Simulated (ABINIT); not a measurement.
ABINIT run on BP (F-43m, 2 atoms in the cell): zone-centre phonon calculation.

Method of the run: PBE, norm-conserving pseudopotentials (PseudoDojo nc-sr-05 PBE standard) (plane waves; ABINIT).

The input file:

```
# BP, PseudoDojo nc-sr-05 PBE standard
pp_dirpath "./"
pseudos "B.upf, P.upf"
acell 3*1.0
rprim
         0.0000000000    4.3111266944    4.3111266944
         4.3111266944    0.0000000000    4.3111266944
         4.3111266944    4.3111266944    0.0000000000
natom 2
ntypat 2
znucl 5 15
typat 1 2
xred
         0.0000000000    0.0000000000    0.0000000000
         0.2500000000    0.2500000000    0.2500000000
ecut 1034 eV
ixc 11
occopt 1
nband 4
kptopt 1
ngkpt 6 6 6
nshiftk 1
shiftk 0 0 0
istwfk *1
nstep 100
tolvrs1 1.0e-16
ndtset 3
prtwf1 1
getwfk2 1
iscf2 -3
kptopt2 2
nqpt2 1
qpt2 0 0 0
rfelfd2 2
tolwfr2 1.0e-20
prtwf2 1
getddk3 2
rfelfd3 3
getwfk3 1
kptopt3 2
nqpt3 1
qpt3 0 0 0
tolvrs3 1.0e-09
rfphon3 1
asr 0
chneut 0
enunit 2
```

Output (repeated stretches shortened):

```
--- !BeginCycle
solver: {iscf: 7, nstep: 100, nline: 4, wfoptalg: 0, }
tolerances: {tolvrs: 1.00E-16, }
...

     iter   Etot(hartree)      deltaE(h)  residm     vres2
 ETOT  1  -9.8743851230860    -9.874E+00 8.588E-02 1.069E+02
 ETOT  2  -9.8937601238769    -1.938E-02 2.314E-05 1.406E+01
 ETOT  3  -9.8961470449262    -2.387E-03 4.155E-05 3.415E-01
 ETOT  4  -9.8961976691112    -5.062E-05 5.789E-07 2.411E-03
 ETOT  5  -9.8961978416880    -1.726E-07 1.013E-08 6.547E-05
   [... 3 lines left out ...]
 ETOT  9  -9.8961978463351    -5.862E-14 1.835E-15 2.202E-12
 ETOT 10  -9.8961978463352    -1.066E-13 4.940E-18 7.998E-15
 ETOT 11  -9.8961978463354    -1.599E-13 6.370E-20 1.388E-16
 ETOT 12  -9.8961978463352     1.847E-13 7.107E-22 1.093E-18
 At SCF step   12       vres2   =  1.09E-18 < tolvrs=  1.00E-16 =>converged.

 Cartesian components of stress tensor (hartree/bohr^3)
  sigma(1 1)=  5.09029135E-05  sigma(3 2)=  0.00000000E+00
  sigma(2 2)=  5.09029135E-05  sigma(3 1)=  0.00000000E+00
  sigma(3 3)=  5.09029135E-05  sigma(2 1)=  0.00000000E+00

 ----iterations are completed or convergence reached----

 reduced coordinates (array xred) for    2 atoms
       0.000000000000      0.000000000000      0.000000000000
       0.250000000000      0.250000000000      0.250000000000
 cartesian forces (eV/Angstrom) at end:
    1     -0.00000000000000    -0.00000000000000     0.00000000000000
    2      0.00000000000000     0.00000000000000    -0.00000000000000
 frms,max,avg= 1.2011676E-29 1.8818679E-29   0.000E+00  0.000E+00  0.000E+00 e/A
   [... lines left out ...]
 Fermi (or HOMO) energy (hartree) =   0.26027   Average Vxc (hartree)=  -0.39691
 Fermi (or HOMO) energy (eV) =   7.08233   Average Vxc (eV)= -10.80052
total_energy        : -9.89619784633522E+00
-Cartesian components of stress tensor (GPa)         [Pressure= -1.4976E+00 GPa]
 Unit cell volume ucvol=  1.6025159E+02 bohr^3
  WARNING : still subject to testing - especially symmetries.
 Unit cell volume ucvol=  1.6025159E+02 bohr^3
   [... lines left out ...]
-  9.896748E+01
 Phonon frequencies in cm-1    :
- -5.706161E-01 -5.706158E-01  2.183379E+01  7.938996E+02  7.938996E+02
-  7.982267E+02
 Phonon frequencies in Thz     :
- -1.710664E-02 -1.710663E-02  6.545606E-01  2.380051E+01  2.380051E+01
-  2.393023E+01
 Phonon energies in Kelvin  :
- -8.209882E-01 -8.209879E-01  3.141392E+01  1.142243E+03  1.142243E+03
-  1.148469E+03

 Calculation completed.
```

The run converged in 12 iterations. 

Summary of the result:
```
Quantity                                                                                                      Value
----------------------------------------------------------------------------------------  -------------------------
Free energy E − TS                                                                                       -269.29 eV
Fermi level (on the code's own zero)                                                                        7.08 eV
Pressure                                                                                                  -1.50 GPa
Zone-centre frequencies (cm⁻¹; negative means imaginary; no sum rule applied)             -1, -1, -1, 794, 794, 794
ε∞ at this k-point mesh, which may be far from converged in small-gap cells (xx, yy, zz)           10.3, 10.3, 10.3
Born charges at this mesh (mean of the diagonal, e)                                                 B -0.61, P 0.29
```

The starting cell has typed, rounded lattice constants, without a prior relaxation at this level. Its lattice was rescaled by up to half a per cent. The zone-centre frequencies in the summary hold no LO-TO term; those at the end of the log do. The Born charges should sum to zero but don't: they are not converged at this 6×6×6 mesh, and neutrality was not imposed. So neither charge is reliable, nor is the LO-TO splitting in the log, and the acoustic mode at 22 cm⁻¹ there is an artefact of the same fault.

Cost on one core of a shared machine: roughly 2 min.
